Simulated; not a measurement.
A computed series for SiC: pressure series

Base system: SiC (space group Pnma, No. 62; a = 5.8141 Å, b = 3.1251 Å, c = 5.1891 Å).

Cell and atoms are relaxed at each pressure.

Levels (PAW): PBEsol (420 eV, scalar-relativistic without spin-orbit coupling); HSE06 (420 eV, without spin-orbit coupling).

Band gaps by level, all at the geometries relaxed with PBEsol:

```tsv
case	PBEsol	HSE06
base	2.49 eV	3.57 eV
P = −2 GPa	2.44 eV	3.51 eV
P = −1 GPa	2.47 eV	3.54 eV
P = 0.7 GPa	2.51 eV	3.59 eV
P = 3 GPa	2.60 eV	3.68 eV
P = 5 GPa	2.70 eV	3.79 eV
P = 7.5 GPa	2.74 eV	3.80 eV
P = 10 GPa	2.70 eV	3.76 eV
```

Single-point levels were not relaxed again; they use the geometry named. HSE06 was sampled on its mesh, a few special points and the semilocal edge points, so its gap is an upper bound. Relaxations can't break the symmetry they start with, and stability was not tested. The base is a generated model structure; SiC need not exist in this form. This is not the ambient-pressure structure of SiC.
